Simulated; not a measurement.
The reference is KMgF$_{3}$ in the cubic perovskite structure (space group Pm-3m, No. 221; a = 3.991 Å).

Perturbation: an isotropic linear strain of −1.34 %, atoms relaxed at fixed cell.

Levels (PAW): PBEsol (420 eV, no SOC); r2SCAN (500 eV, scalar-relativistic without spin-orbit coupling).

The geometry is relaxed with PBEsol.

- PBEsol lowest conduction level above the VBM at special points: Γ 7.42 eV; X 10.20 eV; R 10.46 eV; M 11.03 eV
- PBEsol smallest direct gap: 7.74 eV
- PBEsol width of the top valence band: 0.59 eV

**Question.** Predict the lowest conduction level above the VBM at special points, smallest direct gap and width of the top valence band from r2SCAN.

**Answer.** The lowest conduction level above the VBM at special points goes from Γ 7.42 eV; X 10.20 eV; R 10.46 eV; M 11.03 eV to Γ 8.56 eV; X 11.26 eV; R 11.55 eV; M 12.11 eV; the smallest direct gap increases by 1.134 eV to 8.88 eV; the width of the top valence band stays essentially unchanged (0.59 eV against 0.58 eV).

Single points use the geometry relaxed with PBEsol. No phonon test of stability was made.
